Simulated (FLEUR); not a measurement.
FLEUR run on TaN (Fm-3m, 2 atoms in the cell): self-consistent single point.

Method of the run: FLEUR with LDA (Perdew-Zunger), all-electron FLAPW (FLEUR), scalar-relativistic valence.

```xyz
2
Lattice="0.0000 2.2113 2.2113 2.2113 0.0000 2.2113 2.2113 2.2113 0.0000" Properties=species:S:1:pos:R:3 pbc="T T T"
Ta     2.2113     2.2113     2.2113
N      0.0000     0.0000     0.0000
```

Reference input (self-consistent single point, DFT, PBE, all-electron FLAPW (FLEUR), scalar-relativistic valence): Kmax = 4.3 1/bohr; GmaxXC = 12.9 1/bohr; xcFunctional = pbe; jspins = 1; l_soc = F; mode = gauss; fermiSmearingEnergy = 0.00734986 Htr; mesh (inpgen div1-3) = 9 9 9; inpgen gamma flag = false; Gmax = 12.9 1/bohr; numbands = 0; maxIterBroyd = 99. This run's input differs from it in these lines:

```diff
@@ -14,2 +14,3 @@
 &comp jspins=1 /
+&exco xctyp='pz' /
 &kpt div1=9 div2=9 div3=9 /
@@ -26,3 +27,3 @@
       <coreElectrons ctail="T" frcor="F" kcrel="0" coretail_lmax="0"/>
-      <xcFunctional name="pbe" relativisticCorrections="F"/>
+      <xcFunctional name="pz" relativisticCorrections="F"/>
       <magnetism jspins="1"/>
```

Log, with long lists cut:

```
 Iteration:     1   Distance:      26.33105166 me/bohr^3
 Iteration:     2   Distance:      22.33827751 me/bohr^3
 Iteration:     3   Distance:       9.48379498 me/bohr^3
 Iteration:     4   Distance:       7.44917749 me/bohr^3
 Iteration:     5   Distance:       3.40030338 me/bohr^3
   [... 7 lines left out ...]
 Iteration:    13   Distance:       0.00016237 me/bohr^3
 Iteration:    14   Distance:       0.00003811 me/bohr^3
 Iteration:    15   Distance:       0.00001325 me/bohr^3
 Iteration:    16   Distance:       0.00000094 me/bohr^3
 Run finished successfully
 Stop message:
   Structural relaxation: Done

[file out, last iteration]
             iter=     17
[...]
          total density-effective poten   -2.7147406997E+04
          total charge density-energy d   -3.1490174936E+02
 Updated energy parameters for spin:           1
[...]
 fermi energy and band-weighting factors:
    1.393649

[...]
FERMIE:
          first approx. to ef    (T=0)  :   0.627115 htr   (energy of the highest occ. eigenvalue)
          number of occ. states  (T=0)  :        566
          first approx. to seigv (T=0)  :  -6.637790 htr
          sum of weights of occ. states :  16.024691
          sum of semicore charge        :   0.000000 e
          fermi energy=   0.62565 har   work function= -17.02482 ev
          number of valence electrons=  32.00000
   [... lines left out ...]
          total moment                 =     0.00000
 Direct bandgap for spin            1 :    3.8109574103965316E-002  Htr
 ---->    free energy=                    -15671.3763810504 htr
   [... lines left out ...]
      extrapolation for T->0
 ---->    total electron energy=          -15671.3763810504 htr
 ***** TOTAL FORCES ON ATOMS *****
 TOTAL FORCE FOR ATOM TYPE=  1  X=  4.179   Y=  4.179   Z=  4.179
                       FX_TOT= 0.000000 FY_TOT= 0.000000 FZ_TOT= 0.000000
 TOTAL FORCE FOR ATOM TYPE=  2  X=  0.000   Y=  0.000   Z=  0.000
                       FX_TOT= 0.000000 FY_TOT= 0.000000 FZ_TOT= 0.000000
 Structural relaxation: Done
```

The run converged in 16 iterations. FLEUR gives forces in its relaxation mode, with a further iteration, so its stop message speaks of a relaxation. 

The starting cell comes from a database of computed structures (which also holds hypothetical and non-ambient phases and stackings), without a prior relaxation at this level. Spin-orbit coupling is off. Spin polarisation is off. Values depend on the basis (sphere radii, cutoffs, local orbitals), which need not be converged. The log's line on a gap gives a spacing of levels on this mesh, which the program prints for metals too.
